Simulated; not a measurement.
GaS: uniaxial strain ε_xx = +5.80 %

The reference is GaS in the beta-GaS type structure (space group P6_3/mmc, No. 194; a = 3.5342 Å, c = 15.0389 Å; layered, stacked along the Cartesian z axis). Axes: x lies along a and z along c of the hexagonal cell.

It is then changed as follows: uniaxial strain ε_xx = +5.80 %, all other strain components held at zero; the atoms relax in the strained cell.

Level of theory: plane-wave PAW DFT at the PBEsol-D3(BJ) level (unnamed code 420 eV), no spin-orbit coupling. Settings: 11×11×3 k-points, 0.05 eV Fermi–Dirac smearing.

The volume per atom grows by 1.18 Å³ to 21.51 Å³ and the space group goes from P6_3/mmc (No. 194) to Cmcm (No. 63). The shortest interatomic distance grows by 0.018 bohr (4.373 bohr → 4.391 bohr) and the energy increases by 23 meV/atom. The pressure (mean of the normal stresses, compression positive) goes from zero to -2.77 GPa and the band gap falls by 0.39 eV (1.29 eV → 0.90 eV). The gap character comes out as indirect, Γ → Y and the smallest direct gap shrinks by 0.63 eV (1.73 eV → 1.10 eV). The electron mass amounts to 0.21 mₑ along x, 2.3 mₑ along y, 0.52 mₑ along z (at Y) and the hole mass changes from 0.13 mₑ along c, 2.0 mₑ across (at Γ) to 1.4 mₑ along x, 2.5 mₑ along y, 0.12 mₑ along z (at Γ). The valence-band top at Γ (three highest levels, from the VBM) goes from 0.00, -1.45, -1.45 eV to 0.00, -1.60, -1.60 eV and the largest internal atomic displacement comes out as 0.089 Å. The stress (xx, yy, zz, yz, xz, xy; compression positive) is (-5.86, -1.72, -0.73, 0.00, 0.00, 0.00) GPa.

Final structure:

```yaml
crystal:
  lattice:
    - [3.73918, 0.00000, 0.00000]
    - [-1.86959, 3.06071, 0.00000]
    - [0.00000, 0.00000, 15.03891]
  atoms:
    - { symbol: Ga, position: [0.34044, 0.68088, 0.66921] }
    - { symbol: Ga, position: [0.65956, 0.31912, 0.16921] }
    - { symbol: Ga, position: [0.65956, 0.31912, 0.33079] }
    - { symbol: Ga, position: [0.34044, 0.68088, 0.83079] }
    - { symbol: S, position: [0.32047, 0.64094, 0.09976] }
    - { symbol: S, position: [0.67953, 0.35906, 0.59976] }
    - { symbol: S, position: [0.67953, 0.35906, 0.90024] }
    - { symbol: S, position: [0.32047, 0.64094, 0.40024] }
```

Effective masses come from finite differences of ±0.01 Å⁻¹. Whether these cells are dynamically stable was not tested. Labels are those of the standard path for the cell's own space group.
